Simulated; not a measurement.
System: ScGeO3 (model structure, started from the PbTiO3 type, P4mm, No. 99, 5 atoms in the cell). Method: PBEsol (PAW).

Input:

Input:
```yaml
crystal:
  lattice:
    - [3.5984747716, 0.0, 0.0]
    - [0.0, 3.5984747716, 0.0]
    - [0.0, 0.0, 4.962940292]
  atoms:
    - { symbol: Sc, position: [0.5, 0.5, 0.6156090379] }
    - { symbol: Ge, position: [0.0, 0.0, 0.2230410974] }
    - { symbol: O, position: [0.0, 0.5, 0.4248335683] }
    - { symbol: O, position: [0.5, 0.0, 0.4248335683] }
    - { symbol: O, position: [0.5, 0.5, 1.0018827282] }
basis:
  ecutwfc: 520
  ecutrho_ratio: 4
  xc_grid: 2
kpoints:
  mp_grid: { grid: [16, 16, 12] }
hamiltonian:
  xc: pbesol
  dispersion: none
  pseudopotentials: { kind: paw }
scf:
  occupations: { method: fermi_dirac, width: 0.05 }
  convergence: { dr2_threshold: 0.0000000005 }
output:
  forces: true
  stress: true
  eigenvalues: true
```

Output (set-up and result lines):

```
Crystal: 5 atoms, lattice volume = 64.265 Å³
Basis set: ecut = 520 eV, 1739 PW (Γ), exchange–correlation on 54×54×80 points (8 copies of the dense FFT grid, shifted against one another)
Bands: 27, of which v1, the nominal top of the filled ones, is band 22 counted from 1 (21 counted from 0)
Symmetry: 8 space group operations
Space group: P4mm (ITA 99), of the structure as read, at distance tolerance 4.0e-5 Å
k-points: 315 of 3072 (time reversal used)
Functional: x = pbesol(κ = 0.804, μ = 0.12345679012345678), c = pbesol(β = 0.046)
SCF iter   1: F=—  HF=-8049.732177 eV  |F-HF|=—  |Δ(HF+E_count)|=         —  Δρ=2.03e-2  dr2=2.49e-1
SCF iter   2: F=—  HF=-8049.712735 eV  |F-HF|=—  |Δ(HF+E_count)|=   1.94e-2  Δρ=1.51e-2  dr2=1.21e-1
  ...
SCF iter   9: F=—  HF=-8049.681581 eV  |F-HF|=—  |Δ(HF+E_count)|=   4.96e-8  Δρ=2.52e-6  dr2=3.72e-9
SCF iter  10: F=-8049.681581 eV  HF=-8049.681581 eV  |F-HF|=6.28e-11  |Δ(HF+E_count)|=  5.01e-10  Δρ=6.60e-7  dr2=1.82e-10
SCF 1 converged in 10 iterations: F = -8049.681581 eV  dr2 = 1.82e-10
SCF converged after 10 iterations
Free energy (F): -8049.681581 eV
Internal energy: -8049.669102 eV  (E = F + TS)
E sigma→0 (E₀):  -8049.675341 eV
Fermi energy:    7.807360 eV
--- Forces (eV/Å), atoms counted from 1 ---
  atom   1  Sc     0.00000000     0.00000000     0.00152812
  atom   2  Ge     0.00000000     0.00000000    -0.00264827
  atom   3  O      0.00000000     0.00000000    -0.00141726
  atom   4  O      0.00000000     0.00000000    -0.00141726
  atom   5  O     -0.00000000     0.00000000     0.00395516
--- Stress (GPa, compression-positive) ---
        0.003478       0.000000       0.000000
        0.000000       0.003478       0.000000
        0.000000       0.000000       0.030570
  P = ⅓ Tr σ = 0.0125 GPa (0.125 kbar)
```

The PAW data were made under PBE.

Note: the relaxation could raise the start's symmetry but not lower it, so the cell can be a saddle point.

Computing time: about 40 core-seconds (a rough figure).

A model structure was made by putting elements into a prototype or built by hand; it is no filed structure, need not be a known phase, and can be a saddle point held by its symmetry.
